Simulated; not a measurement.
Start of a relaxation of fcc Pb (0 0 1) on tetragonal HfO2 (0 0 1) (film strained to the substrate, started from cuts of the bulks and a machine-learned relaxation; slabs Hf6O10 and Pb4, which can lie off the formulas), prepared with a machine-learned potential:

```yaml
crystal:
  lattice:
    - [3.60437, 0.00000, -0.02835]
    - [0.00000, 3.60437, -0.02848]
    - [-0.80767, -0.80895, 25.39081]
  atoms:
    - { symbol: Hf, position: [0.43127, 0.49089, 0.05019] }
    - { symbol: Hf, position: [0.02370, 0.01873, 0.15022] }
    - { symbol: O, position: [0.93828, 0.50866, 0.10988] }
    - { symbol: O, position: [0.42050, 0.00210, 0.08739] }
    - { symbol: Hf, position: [0.54798, 0.53790, 0.25316] }
    - { symbol: Hf, position: [0.05336, 0.06919, 0.35576] }
    - { symbol: O, position: [0.03551, 0.54192, 0.21301] }
    - { symbol: O, position: [0.05341, 0.55617, 0.31550] }
    - { symbol: O, position: [0.52625, 0.03794, 0.19064] }
    - { symbol: O, position: [0.55186, 0.05169, 0.29329] }
    - { symbol: Hf, position: [0.58546, 0.60475, 0.45871] }
    - { symbol: Hf, position: [0.09932, 0.13126, 0.55727] }
    - { symbol: O, position: [0.07095, 0.57668, 0.41731] }
    - { symbol: O, position: [0.08518, 0.61972, 0.51725] }
    - { symbol: O, position: [0.56635, 0.07057, 0.39617] }
    - { symbol: O, position: [0.58239, 0.11361, 0.50024] }
    - { symbol: Pb, position: [0.63303, 0.34805, 0.75611] }
    - { symbol: Pb, position: [0.09996, 0.73505, 0.65275] }
    - { symbol: Pb, position: [0.87604, 0.44277, 0.95917] }
    - { symbol: Pb, position: [0.16675, 0.88991, 0.85138] }
```

The numbers are results of PBE (plane waves to 420 eV, PAW), not measurements. Spin–orbit coupling is left out; the runs are not spin-polarised. Its k-point mesh 9×9×1, Fermi–Dirac width 0.05 eV.

Held fixed: cell quantities a, b, gamma; free forces relaxed under 0.04 eV/Å.

Task: What does it relax into, and how much energy is released?

Result: The energy falls by 1.016 eV, and the end has space group P1.

```yaml
crystal:
  lattice:
    - [3.60444, -0.00002, 0.01509]
    - [0.00011, 3.60433, 0.03229]
    - [-0.50190, -0.38112, 25.36621]
  atoms:
    - { symbol: Hf, position: [0.53630, 0.61438, 0.05151] }
    - { symbol: Hf, position: [0.04845, 0.11861, 0.15024] }
    - { symbol: O, position: [0.04333, 0.61641, 0.10719] }
    - { symbol: O, position: [0.54108, 0.11622, 0.09221] }
    - { symbol: Hf, position: [0.55842, 0.61773, 0.25287] }
    - { symbol: Hf, position: [0.07762, 0.12226, 0.35568] }
    - { symbol: O, position: [0.05481, 0.61705, 0.21099] }
    - { symbol: O, position: [0.06970, 0.62002, 0.31413] }
    - { symbol: O, position: [0.55251, 0.11686, 0.19232] }
    - { symbol: O, position: [0.56550, 0.11964, 0.29441] }
    - { symbol: Hf, position: [0.58799, 0.61628, 0.45837] }
    - { symbol: Hf, position: [0.09700, 0.12075, 0.55706] }
    - { symbol: O, position: [0.08328, 0.62124, 0.41622] }
    - { symbol: O, position: [0.09287, 0.61899, 0.51632] }
    - { symbol: O, position: [0.58113, 0.12187, 0.39760] }
    - { symbol: O, position: [0.59125, 0.11906, 0.50144] }
    - { symbol: Pb, position: [0.56646, 0.10541, 0.75791] }
    - { symbol: Pb, position: [0.61271, 0.61946, 0.64182] }
    - { symbol: Pb, position: [0.02101, 0.11230, 0.96661] }
    - { symbol: Pb, position: [0.06613, 0.61302, 0.85049] }
```
